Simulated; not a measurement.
**CoP: pressure series**

Start from CoP (space group Pnma, No. 62; non-magnetic).

```
CELL_PARAMETERS angstrom
      4.99962     0.00000     0.00000
      0.00000     3.23499     0.00000
      0.00000     0.00000     5.46863
ATOMIC_POSITIONS crystal
  Co 0.50173 0.25000 0.69556
  Co 0.49827 0.75000 0.30444
  Co 0.99827 0.75000 0.19556
  Co 0.00173 0.25000 0.80444
  P  0.69008 0.25000 0.08278
  P  0.30992 0.75000 0.91722
  P  0.80992 0.75000 0.58278
  P  0.19008 0.25000 0.41722
```

Cell and atoms are relaxed at each pressure.

Level of theory: PBEsol (PAW; 420 eV plane waves; no SOC).

Notes on the quantities. enthalpy: H = E + PV relative to the base's energy.

| case | enthalpy | shortest interatomic distance | density |
|---|---|---|---|
| base | – | 2.178 Å | 6.75 g/cm³ |
| pressure −2 GPa | -0.14 eV/atom | 2.183 Å | 6.69 g/cm³ |
| pressure −1 GPa | -0.07 eV/atom | 2.180 Å | 6.72 g/cm³ |
| pressure 0.3 GPa | +0.02 eV/atom | 2.177 Å | 6.76 g/cm³ |
| pressure 0.7 GPa | +0.05 eV/atom | 2.177 Å | 6.77 g/cm³ |
| pressure 1.5 GPa | +0.10 eV/atom | 2.175 Å | 6.80 g/cm³ |
| pressure 3 GPa | +0.21 eV/atom | 2.172 Å | 6.84 g/cm³ |
| pressure 5 GPa | +0.34 eV/atom | 2.168 Å | 6.90 g/cm³ |
| pressure 7.5 GPa | +0.51 eV/atom | 2.163 Å | 6.97 g/cm³ |
| pressure 10 GPa | +0.68 eV/atom | 2.159 Å | 7.04 g/cm³ |

Load acts through the strain it causes; cell and atoms are relaxed under it. Stability against distortions was not tested. No other phases were tried under pressure. Starting moments died away, wholly or in part, for the base; another magnetic solution may exist. All final runs are without spin polarisation.
